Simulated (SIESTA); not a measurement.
Input and output of a self-consistent single point for BaSr3 (Fm-3m, 4 atoms in the cell) (SIESTA)

Computed with SIESTA with GGA PBEsol, numerical atomic orbitals DZP, PseudoDojo PBEsol standard norm-conserving potentials (rewritten from UPF to PSML).

The input file:

```
# files in the folder: Ba.psml Sr.psml (PseudoDojo PBEsol standard)
SystemName  BaSr3
SystemLabel BaSr3

NumberOfAtoms                4
NumberOfSpecies              2
%block ChemicalSpeciesLabel
  1 56 Ba
  2 38 Sr
%endblock ChemicalSpeciesLabel
LatticeConstant              1.0 Ang
%block LatticeVectors
     0.000000000    4.833592000    4.833592000
     4.833592000    0.000000000    4.833592000
     4.833592000    4.833592000    0.000000000
%endblock LatticeVectors
AtomicCoordinatesFormat      Bohr
%block AtomicCoordinatesAndAtomicSpecies
     0.000000000    0.000000000    0.000000000  1
     4.567082539    4.567082539    4.567082539  2
    13.701247617   13.701247617   13.701247617  2
     9.134165078    9.134165078    9.134165078  2
%endblock AtomicCoordinatesAndAtomicSpecies

XC.functional                GGA
XC.authors                   PBEsol
PAO.BasisSize                DZP
PAO.EnergyShift              0.005 Ry
MeshCutoff                   400 Ry
%block kgrid.MonkhorstPack
    8   0   0  0.0
    0   8   0  0.0
    0   0   8  0.0
%endblock kgrid.MonkhorstPack
OccupationFunction           FD
ElectronicTemperature        1160.45 K

MaxSCFIterations             150
SCF.Mixer.Method             Pulay
SCF.Mixer.Weight             0.25
SCF.Mixer.History            6
SCF.DM.Tolerance             1.0E-05
Diag.ParallelOverK           true
WriteForces                  true
```

Output, abridged:

```
reinit: Reading from file input.fdf

reinit: System Name: BaSr3
reinit: System Label: BaSr3

coor:   Atomic-coordinates input format  =     Cartesian coordinates
coor:                                            (in Bohr units)

siesta: Atomic coordinates (Bohr) and species
siesta:      0.00000   0.00000   0.00000  1        1
siesta:      4.56708   4.56708   4.56708  2        2
siesta:     13.70125  13.70125  13.70125  2        3
siesta:      9.13417   9.13417   9.13417  2        4

siesta: System type = bulk

initatomlists: Number of atoms, orbitals, and projectors:      4    36    72

siesta: ******************** Simulation parameters ****************************
redata: Spin configuration                          = none
redata: Time-Reversal Symmetry                      = T
redata: Number of Atomic Species                    =        2
redata: Mesh Cutoff                                 =   400.0000 Ry
redata: Net charge of the system                    =     0.0000 |e|
redata: Min. number of SCF Iter                     =        0
redata: Max. number of SCF Iter                     =      150
redata: SCF convergence failure will abort job
redata: SCF mix quantity                            = Hamiltonian
redata: Mix DM or H after convergence               =   F
redata: Recompute H after scf cycle                 =   F
redata: Mix DM in first SCF step                    =   T
redata: No kicks to SCF
redata: DM Mixing Weight for Kicks                  =     0.5000
redata: Require Harris convergence for SCF          =   F
redata: Harris energy tolerance for SCF             =     0.000100 eV
redata: Require DM convergence for SCF              =   T
redata: DM tolerance for SCF                        =     0.000010
redata: Require EDM convergence for SCF             =   F
redata: EDM tolerance for SCF                       =     0.001000 eV
redata: Require H convergence for SCF               =   T
redata: Hamiltonian tolerance for SCF               =     0.001000 eV
redata: Require (free) Energy convergence for SCF   =   F
redata: (free) Energy tolerance for SCF             =     0.000100 eV
redata: Using DFT-D3 dispersion                     =   F
redata: Using Saved Data (generic)                  =   F
redata: Method of Calculation                       = Diagonalization
redata: Electronic Temperature                      =  1160.4500 K
redata: Number of TDED substeps                     =        3
redata: Dynamics option                             = Single-point calculation
redata: Save all siesta data in one NC              =   F
redata: ***********************************************************************

%block SCF.Mixers
  Pulay
%endblock SCF.Mixers

%block SCF.Mixer.Pulay
  # Mixing method
  method pulay
  variant stable

  # Mixing options
  weight 0.2500
  weight.linear 0.2500
  history 6
%endblock SCF.Mixer.Pulay

DM_history_depth set to one: no extrapolation allowed by default for geometry relaxation
Size of DM history Fstack: 1
Total number of electrons:    40.000000
Total ionic charge:    40.000000

* ProcessorY, Blocksize:    1  37

* Orbital distribution balance (max,min):    36    36

k-point displ. along   1 input, could be:     0.00    0.50
k-point displ. along   2 input, could be:     0.00    0.50
k-point displ. along   3 input, could be:     0.00    0.50
 Kpoints in:          320 . Kpoints trimmed:          296

siesta: k-grid: Number of k-points = 296
siesta: k-points from Monkhorst-Pack grid
siesta: k-cutoff (effective) =    27.343 Ang
siesta: k-point supercell and displacements
siesta: k-grid:     8     0     0      0.000
siesta: k-grid:     0     8     0      0.000
siesta: k-grid:     0     0     8      0.000

diag: Algorithm                                     = D&C
diag: Parallel over k                               =   F
diag: Use parallel 2D distribution                  =   F
diag: Parallel block-size                           = 37
diag: Parallel distribution                         =     1 x     1
diag: Used triangular part                          = Lower
diag: Absolute tolerance                            =  0.100E-15
diag: Orthogonalization factor                      =  0.100E-05
diag: Memory factor                                 =  1.0000

superc: Internal auxiliary supercell:     5 x     5 x     5  =     125
superc: Number of atoms, orbitals, and projectors:    500   4500   9000

                        Single-point calculation

superc: Internal auxiliary supercell:     5 x     5 x     5  =     125
superc: Number of atoms, orbitals, and projectors:    500   4500   9000

outcell: Unit cell vectors (Ang):
        0.000000    4.833592    4.833592
        4.833592    0.000000    4.833592
        4.833592    4.833592    0.000000

outcell: Cell vector modules (Ang)   :    6.835731    6.835731    6.835731
outcell: Cell angles (23,13,12) (deg):     60.0000     60.0000     60.0000
outcell: Cell volume (Ang**3)        :    225.8603
new_DM -- step:     1
Initializing Density Matrix...

Attempting to read DM from file... Failed...
DM filled with atomic data:

InitMesh: MESH = 72 x 72 x 72 = 373248
InitMesh: Mesh cutoff (required, used) =   400.000   459.926 Ry

stepf: Fermi-Dirac step function

        iscf     Eharris(eV)        E_KS(eV)     FreeEng(eV)     dDmax    Ef(eV) dHmax(eV)
   scf:    1    -3536.472432    -3548.957921    -3549.073210  0.791282 -3.026058  1.836047
   scf:    2    -3549.107033    -3549.034292    -3549.149700  0.059801 -3.042526  1.189327
   scf:    3    -3549.144465    -3549.096217    -3549.211488  0.111136 -3.078239  0.155546
   scf:    4    -3549.097655    -3549.097038    -3549.212072  0.020181 -3.082896  0.025397
   scf:    5    -3549.097002    -3549.097033    -3549.212052  0.005005 -3.082760  0.036537
   scf:    6    -3549.097073    -3549.097059    -3549.212090  0.002963 -3.083437  0.001673
   scf:    7    -3549.097062    -3549.097060    -3549.212090  0.000198 -3.083624  0.000265
   scf:    8    -3549.097059    -3549.097060    -3549.212090  0.000029 -3.083615  0.000182
   scf:    9    -3549.097060    -3549.097060    -3549.212090  0.000017 -3.083619  0.000001
   scf:   10    -3549.097060    -3549.097060    -3549.212090  0.000000 -3.083619  0.000001

SCF Convergence by DM+H criterion
max |DM_out - DM_in|         :     0.0000001065
max |H_out - H_in|      (eV) :     0.0000006060
SCF cycle converged after 10 iterations

Using DM_out to compute the final energy and forces

siesta: E_KS(eV) =            -3549.0971

siesta: E_KS - E_eggbox =     -3549.0971

siesta: Atomic forces (eV/Ang):
     1    0.000000    0.000000    0.000000
     2    0.000000    0.000000    0.000000
     3   -0.000000   -0.000000   -0.000000
     4    0.000000    0.000000    0.000000
   Tot    0.000000    0.000000    0.000000
   Max    0.000000
   Res    0.000000    sqrt( Sum f_i^2 / 3N )
   Max    0.000000    constrained

Stress tensor Voigt[x,y,z,yz,xz,xy] (kbar):      -41.08      -41.08      -41.08       -0.00       -0.00       -0.00
(Free)E + p*V (eV/cell)    -3543.4210
Target enthalpy (eV/cell)    -3549.2121

siesta: Program's energy decomposition (eV):
siesta: Ebs     =      -870.115300
siesta: Eions   =      6216.613083
siesta: Ena     =      2043.117844
siesta: Ekin    =       910.919529
siesta: Enl     =       520.616574
siesta: Eso     =         0.000000
siesta: Edftu   =         0.000000
siesta: DEna    =        38.569553
siesta: DUscf   =         0.546230
siesta: DUext   =         0.000000
siesta: Ex      =      -775.368442
siesta: Ec      =       -70.885264
siesta: Exc     =      -846.253707
siesta: Eharris =     -3549.097060
siesta: Etot    =     -3549.097060
siesta: FreeEng =     -3549.212090

siesta: Stress tensor (static) (eV/Ang**3):
siesta:    -0.025640   -0.000000   -0.000000
siesta:    -0.000000   -0.025640   -0.000000
siesta:    -0.000000   -0.000000   -0.025640

siesta: Cell volume =        225.860332 Ang**3

siesta: Pressure (static):
siesta:                Solid            Molecule  Units
siesta:           0.00027926          0.00027926  Ry/Bohr**3
siesta:           0.02564002          0.02564003  eV/Ang**3
siesta:          41.07984423         41.07985146  kBar
```

The run converged in 10 iterations.

The starting cell comes from a database of computed structures (which also holds hypothetical and non-ambient phases and stackings), without a prior relaxation at this level. Its lattice was rescaled by a random factor within 2.5 % of one. The 36 orbitals are s and p functions only: this automatic DZP basis has no d functions on Ba or Sr, though d states take part in the bonding of both metals. The pressure of about 4 GPa therefore holds for this basis only and doesn't show that the cell is compressed; a basis with d functions is needed for the equilibrium volume.
